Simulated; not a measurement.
**Alloy series in WO2**

Take WO2 in the rutile structure (space group P4_2/mnm, No. 136) as the base.

```
WO2
1.0
    4.95494     0.00000     0.00000
    0.00000     4.95494     0.00000
    0.00000     0.00000     2.67096
W O
2 4
Direct
  0.00000   0.00000   0.00000
  0.50000   0.50000   0.50000
  0.78024   0.78024   0.50000
  0.21976   0.21976   0.50000
  0.71976   0.28024   0.00000
  0.28024   0.71976   0.00000
```

The other end (x = 1) is WC₂ (space group P4_2/mnm, No. 136; a hypothetical phase, not in the database extracts checked): 12.35 Å³/atom, gap zero; this end may not be an ambient phase.

C replaces a fraction x of O; each row is one arrangement (x, atoms in the cell, starting space group or random), fully relaxed.

All numbers come from DFT with PBEsol, PAW potentials and a 420 eV plane-wave cutoff, no SOC.

Notes on the quantities. mixing energy: to 0.01 eV only: unlike meshes or grids; against an end that may be hypothetical.

| change | mixing energy | shortest interatomic distance |
|---|---|---|
| base | – | 1.964 Å |
| x(C) = 0.25, 12 atoms, Pmn2_1 | -0.03 eV/atom | 1.939 Å |
| x(C) = 0.375, 12 atoms, Cm | -0.09 eV/atom | 1.906 Å |
| x(C) = 0.5, 12 atoms, Pmn2_1 | -0.09 eV/atom | 1.948 Å |

These are small ordered cells, not random alloys; other orderings at the same x differ. Spin-orbit coupling, missing from the scalar runs, can matter with W. Whether these cells are dynamically stable was not tested. No Hubbard U is applied, and correlation can decide whether such a compound is a metal. The base started in a six-atom P2_1/c cell and relaxed to P4_2/mnm. Real WO2 is a monoclinic distortion of rutile with paired W atoms along the chains; the base cell, one W long along c, cannot hold this pairing, so the mixing energies are against the unpaired rutile form, not the ground state. All final runs are without spin polarisation. WC2 has a high density of states at the Fermi level and may be magnetic at this level.
